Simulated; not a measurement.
metastable alpha Ga2O3: the defect O vacancy (broken-bond start)

The numbers are results of PBE, PAW (plane waves to 420 eV), not measurements. A 2×2×1 supercell of 120 sites was used; the energies come from a 2×2×2 Γ-centred sampling of its zone. Sites at the start: the O site; a neighbour pushed 0.95 Å away from the vacancy. Charged cells carry a point-charge image correction with potential alignment at far atoms. Dielectric constants: PBE linear response of the host. Host gap at this level: 2.40 eV. Finite-size and sampling errors can reach tenths of an eV here. PBE underestimates the host's gap, which shifts levels and can delocalise carriers. Spin–orbit coupling is left out. Each state is the lowest found from its start.

Formation energies E_f are given with the Fermi level at the valence-band maximum. Chemical conditions: Ga-rich (Δμ(O) = -2.99 eV; only phases computed here count, gases as isolated molecules at 0 K); O-rich (Δμ(O) = 0.00 eV; only phases computed here count, gases as isolated molecules at 0 K). Reference phases: O: O2 molecule in a box.

Charges from +2 to 0 were run; one beyond them could lie lower near a band edge.

| charge | moment (μB) | point group | largest move off a lattice site (Å) | image correction with alignment (eV) | E_f, Ga-rich (eV) | E_f, O-rich (eV) |
|---|---|---|---|---|---|---|
| +2 | not spin-polarised | C2 | 0.32 | 0.29 | -2.78 | 0.20 |
| +1* | fractional | – | 0.14 | – | – | – |
| 0 | not spin-polarised | C2 | 0.31 | 0.00 | 1.51 | 4.49 |

* At this level the carrier isn't localised at the defect: at charge +1 electrons occupy the conduction band. Such a state is shallow or no state of the defect, and this cell gives it no level.

Point groups are those of the whole cell at tolerances of 0.03 and 0.1 Å ("near" where only the looser one holds); none is given for unsettled states.

No other site or start that was run ended lower by more than 0.1 eV.

Flagged in the runs: a host whose relaxation on this sampling wasn't shown to rest.
